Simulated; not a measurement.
Short convergence ladders for In2Se3 (P1, 5 atoms in the cell)

```xyz
5
Lattice="3.9635 0.0000 0.0000 1.9801 3.4337 0.0000 0.0164 0.0283 9.8345" Properties=species:S:1:pos:R:3 pbc="T T T"
In     1.9954     1.1703     8.0196
In     3.9646     2.2916     1.8649
Se     0.0000     0.0000     0.0000
Se     1.9827     1.1463     3.1829
Se     3.9773     2.3156     6.6516
```

Base method: PBEsol, default PAW files made with PBE (plane waves).

Base settings: basis.ecutwfc = 420 eV; kpoints.mp_grid.grid = 5 5 1; hamiltonian.xc = pbesol; hamiltonian.pseudopotentials = {kind: paw} (the program's default PAW files); scf.occupations.method = gaussian; scf.occupations.width = 0.2 eV.

The count of work is k-points × plane waves × bands × iterations; it is no time. 

**The cutoff for other potential files**

Level: DFT, PBEsol, plane waves, harder PAW files (source: dft) made with PBE.

In this ladder: hamiltonian.pseudopotentials = {kind: paw, source: dft}.

The second cell is the first with its lattice scaled by 0.98.

The mesh stays at the base's, so the ladder's end is converged at best in this setting alone.

The first pressure column holds the program's estimate of the finite-basis (Pulay) stress, which hides part of the cutoff error; the other is without it.

Only quantities that move along the ladder and can be compared are tabulated.

```tsv
basis.ecutwfc	free energy less the last step's (meV/atom)	energy of the compressed cell less the first (meV/atom)	pressure (GPa)	pressure without the Pulay estimate (GPa)	largest difference of a force vector from the last step's (eV/Å)	count of work / last
320 eV	8012.69	19.28	-1.51	-239.05	0.113	0.13
390 eV	1480.56	13.72	-0.58	-58.25	0.051	0.14
495 eV	90.81	13.24	-0.43	-5.54	0.004	0.20
605 eV	2.85	15.31	-0.40	-0.63	0.000	0.28
710 eV	0.27	15.29	-0.40	-0.40	0.000	0.36
850 eV	0.20	15.29	-0.40	-0.40	0.000	0.46
1065 eV	0.07	15.29	-0.40	-0.40	0.000	0.65
1420 eV	0.00	15.29	-0.40	-0.40	0.000	1.0
```

Coarsest basis.ecutwfc that holds the energy of the compressed cell less the first within 0.5 meV/atom of the last step, with all finer ones: 605 eV, at 0.28 of the last step's count of work; the step before is off by 2.0 meV/atom.

Coarsest basis.ecutwfc that holds the pressure within 0.5 GPa of the last step, with all finer ones: 390 eV, at 0.14 of the last step's count of work; the step before is off by 1.1 GPa.

Coarsest basis.ecutwfc that holds the free energy within 0.5 meV/atom of the last step, with all finer ones: 710 eV, at 0.36 of the last step's count of work; the step before is off by 2.9 meV/atom.

The energy difference between the two cells stays within 1 meV/atom of the last step's from 605 eV on, the total only from 710 eV on: much of the error is common to both cells and cancels.

At the lowest cutoff the pressure without the Pulay estimate lies 239 GPa under the last step's, the usual sign of Pulay stress in an incomplete plane-wave basis.

**The density cutoff**

The mesh stays at the base's, so the ladder's end is converged at best in this setting alone.

Only quantities that move along the ladder and can be compared are tabulated.

```csv
basis.ecutrho_ratio,free energy less the last step's (meV/atom),pressure (GPa)
2,-2.86,-0.26
3,-0.03,-0.40
4,-0.01,-0.40
5,0.00,-0.40
6,0.00,-0.40
8,0.00,-0.40
10,0.00,-0.40
12,0.00,-0.40
16,0.00,-0.40
```

Coarsest basis.ecutrho_ratio that holds the free energy within 1 meV/atom of the last step, with all finer ones: 3; the step before is off by 2.9 meV/atom.

Coarsest basis.ecutrho_ratio that holds the pressure within 0.1 GPa of the last step, with all finer ones: 3; the step before is off by 0.14 GPa.

On the base run: the starting cell comes from a database of computed structures (which also holds hypothetical and non-ambient phases and stackings), without a prior relaxation at this level. Its lattice was rescaled by up to half a per cent. One atom was moved a little off its site on purpose. A gap is left out here, as mesh or smearing make it unsure.

Left out of this page: 2 runs of the series failed or unconverged.

Keys are those of the program.
